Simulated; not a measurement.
A calculation on fluorite HgF₂ returned lattice constant a 5.453 Å, bulk modulus 119 GPa, cohesive energy 3.04 eV/atom.

Question: Which level of theory produced these numbers?
(A) LDA
(B) r²SCAN
(C) PBE0
(D) PBEsol

Answer: A, LDA

The others give: r²SCAN 5.547 Å, 106 GPa, 2.35 eV/atom; PBEsol 5.539 Å, 101 GPa, 2.51 eV/atom; PBE0 5.562 Å, 101 GPa, 2.09 eV/atom.

Unless a cell is named, each level is at its own relaxed cell (LDA 13.51, PBE0 14.34, PBEsol 14.16, r²SCAN 14.22 Å³/atom).

The program's density-functional and Hartree–Fock values are scalar-relativistic unless marked +SOC, with PAW data made under PBE.
